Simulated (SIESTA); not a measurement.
SIESTA run on Li₂CuBiO₄ (P1, 8 atoms in the cell): self-consistent single point.

Method: SIESTA with LDA PW92, numerical atomic orbitals TZP, PseudoDojo LDA standard norm-conserving potentials (rewritten from UPF to PSML).

```xyz
8
Lattice="-2.1753 2.1753 4.6718 2.1753 -2.1753 4.6718 2.1753 2.1753 -4.6718" Properties=species:S:1:pos:R:3 pbc="T T T"
Li     2.1781    -0.0046     2.3476
Li    -0.0082    -0.0260     4.6702
Cu    -0.0055     2.1780     2.3414
Bi    -0.0023     0.0067     0.0130
O      0.0100     2.1776     4.6660
O     -0.0054     2.1875    -0.0134
O      0.0052     0.0228     2.2367
O      0.0033    -0.0160     7.0977
```

Reference input (self-consistent single point, DFT, GGA PBEsol, numerical atomic orbitals TZP, PseudoDojo PBEsol standard norm-conserving potentials (rewritten from UPF to PSML)): XC.functional = GGA; XC.authors = PBEsol; potentials = PseudoDojo PBEsol standard; PAO.BasisSize = TZP; PAO.EnergyShift = 0.01 Ry; MeshCutoff = 300 Ry; kgrid.MonkhorstPack = 4 4 5; OccupationFunction = FD; ElectronicTemperature = 100 meV; PAO.Polarization.NonPerturbative = true; MaxSCFIterations = 150; SCF.Mixer.Method = Broyden. This run's input differs from it in these lines:

```diff
@@ -1,2 +1,2 @@
-# files in the folder: Li.psml Cu.psml Bi.psml O.psml (PseudoDojo PBEsol standard)
+# files in the folder: Li.psml Cu.psml Bi.psml O.psml (PseudoDojo LDA standard)
 SystemName  Li2CuBiO4
@@ -30,4 +30,4 @@
 
-XC.functional                GGA
-XC.authors                   PBEsol
+XC.functional                LDA
+XC.authors                   PW92
 PAO.BasisSize                TZP
```

Output, abridged:

```
        iscf     Eharris(eV)        E_KS(eV)     FreeEng(eV)     dDmax    Ef(eV) dHmax(eV)
   scf:    1    -8075.621716    -9074.450022    -9074.636112  1.922310  0.141469152.541673
   scf:    2    -9157.076640    -9490.786902    -9490.836856  1.406952 -5.202584 65.946629
   scf:    3    -9565.013536    -9537.897674    -9537.904543  1.123288 -6.705476 40.891902
   scf:    4    -9551.057364    -9545.042481    -9545.050441  0.218121 -7.147177 32.607250
   scf:    5    -9559.068614    -9552.495593    -9552.528370  0.217143 -7.075218 20.842261
   [... 11 lines left out ...]
   scf:   17    -9559.640797    -9559.640801    -9559.745285  0.000030 -6.348235  0.000517
   scf:   18    -9559.640798    -9559.640800    -9559.745285  0.000017 -6.348232  0.000392
   scf:   19    -9559.640800    -9559.640800    -9559.745285  0.000010 -6.348239  0.000272
   scf:   20    -9559.640801    -9559.640800    -9559.745285  0.000007 -6.348243  0.000205
SCF Convergence by DM+H criterion
max |DM_out - DM_in|         :     0.0000069747
max |H_out - H_in|      (eV) :     0.0002048169
SCF cycle converged after 20 iterations

Using DM_out to compute the final energy and forces

siesta: E_KS(eV) =            -9559.6408

siesta: E_KS - E_eggbox =     -9559.6408

siesta: Atomic forces (eV/Ang):
     1   -0.012359    0.036847    0.015491
     2    0.026864    0.085306    0.001395
     3    0.029272   -0.054910    0.027342
     4    0.128962   -0.025511   -0.180072
     5   -0.185935    0.046425   -0.315246
     6    0.036013   -0.126031    0.286940
     7   -0.023304   -0.076717    0.028521
     8   -0.001696    0.113698    0.136495
   Tot   -0.002182   -0.000892    0.000866
   Max    0.315246
   Res    0.118762    sqrt( Sum f_i^2 / 3N )
   Max    0.315246    constrained

   [... lines left out ...]
siesta: FreeEng =     -9559.745285
siesta: Cell volume =         88.426468 Ang**3
siesta:         -86.58204252        -82.54180794  kBar
   [... lines left out ...]

              0.017

mulliken: Qtot =       64.000

Mulliken Atomic Populations:
Atom #   charge [q] valence [e]  Species
     1     0.043507    2.956493  Li
     2    -0.008986    3.008986  Li
     3     0.440866   18.559134  Cu
     4     0.777679   14.222321  Bi
     5    -0.332262    6.332262  O
     6    -0.330284    6.330284  O
     7    -0.297906    6.297906  O
     8    -0.292614    6.292614  O
 Total     0.000000
```

The run converged in 20 iterations. Against the reference run the pressure goes from -4.10 to -8.66 GPa and the largest force goes from 0.321 to 0.369 eV/Å.

The starting cell comes from a database of computed structures (which also holds hypothetical and non-ambient phases and stackings), without a prior relaxation at this level. Its atoms were displaced at random from the sites of space group no. 119. Spin polarisation is off, so a magnetic state, if there is one, cannot be reached. Values carry the incompleteness of an atom-centred basis. With a pressure of about -9 GPa the cell is away from its equilibrium volume at this level. The run gives no clean gap (levels at the Fermi energy touch, overlap or are partly filled at this smearing), which alone does not show that the compound is a metal.

Cost on one core of a shared machine: roughly 70 s.
